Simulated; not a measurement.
Base system: SnO2 in the rutile structure (space group P4_2/mnm, No. 136; a = 4.7585 Å, c = 3.2001 Å). Axes: x, y, z lie along a, b, c of the conventional cell.

The values are results of plane-wave PAW DFT at the r2SCAN level (unnamed code 500 eV), without spin-orbit coupling, earlier PAW set, not measurements.

Before the change:

| Property | Value |
|---|---|
| Electron mass | 0.20, 0.23, 0.23 mₑ (at Γ) |
| Band gap | 1.79 eV |
| Gap character | direct at Γ |

Modification: uniaxial stress, 0.5 GPa compression along z, with the cell and atoms free to relax against it.

Task: What does the calculation give for the electron mass, band gap, strain response and gap character after the change?

Result: The electron mass (principal values) barely changes (the smallest starts at 0.196, so its step in the last digit is mostly rounding), from 0.20, 0.23, 0.23 mₑ (at Γ) to 0.19, 0.23, 0.23 mₑ (at Γ); the band gap grows by 0.01 eV, from 1.79 eV to 1.80 eV; the strain response (xx, yy, zz) amounts to (+0.05, +0.05, −0.15) %; the gap character is still direct at Γ.

Effective masses come from finite differences of ±0.01 Å⁻¹. Stability under load was not tested beyond the relaxation.
